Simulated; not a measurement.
Consider the following.

A slab with vacuum along the third vector:

```
CELL_PARAMETERS angstrom
      5.02113     0.00000     0.00000
     -2.51056     7.01880     0.00000
      0.00000     0.00000    29.00000
ATOMIC_POSITIONS crystal
  O  0.05145 0.70938 0.28275
  Si 0.88784 0.19692 0.31645
  O  0.78979 0.98025 0.30480
  O  0.20761 0.32659 0.30970
  Si 0.91042 0.79382 0.31993
  O  0.67912 0.29308 0.33701
  O  0.61387 0.64234 0.34370
  Si 0.46734 0.41814 0.34717
  O  0.09700 0.89840 0.36690
  O  0.32926 0.35834 0.39803
  Si 0.17407 0.84519 0.41802
  O  0.09034 0.61392 0.42452
  O  0.51211 0.94838 0.42733
  Si 0.18616 0.43656 0.44115
  O  0.00255 0.92438 0.45663
  O  0.90819 0.25954 0.45652
  Si 0.76960 0.02908 0.46404
  O  0.41207 0.50326 0.48313
  O  0.65463 0.98837 0.51687
  Si 0.48634 0.46255 0.53596
  O  0.39446 0.23209 0.54348
  O  0.82399 0.56725 0.54337
  Si 0.49542 0.05507 0.55885
  O  0.30954 0.54325 0.57267
  O  0.22223 0.87771 0.57548
  Si 0.07469 0.64644 0.58198
  O  0.71674 0.13329 0.60197
  O  0.94440 0.59323 0.63310
  Si 0.79502 0.07350 0.65283
  O  0.71736 0.84930 0.65630
  O  0.13186 0.19855 0.66299
  Si 0.86242 0.69781 0.68007
  O  0.62683 0.16504 0.69030
  O  0.55536 0.51139 0.69520
  Si 0.43674 0.29472 0.68355
  O  0.08789 0.78224 0.71725
```

Model: 36-atom slab, O24Si12, 12.7 Å thick at the start, 6x4x1 mesh, Fermi-Dirac 0.025 eV, dipole correction, all atoms relaxed; held to the start's symmetry, so lower structures may exist; no spin, no spin-orbit, no U.

What is the computed electron affinity (the ionisation potential less the bulk band gap) (PBE)?

3.58 eV

Give the surface energy (mean of both faces) at the level PBE.

128 meV/Å²

What is the computed gap of the slab on its k-mesh (PBE)?

2.02 eV

Give the ionisation potential (bulk valence edge below the top vacuum level) at the level PBE.

9.27 eV
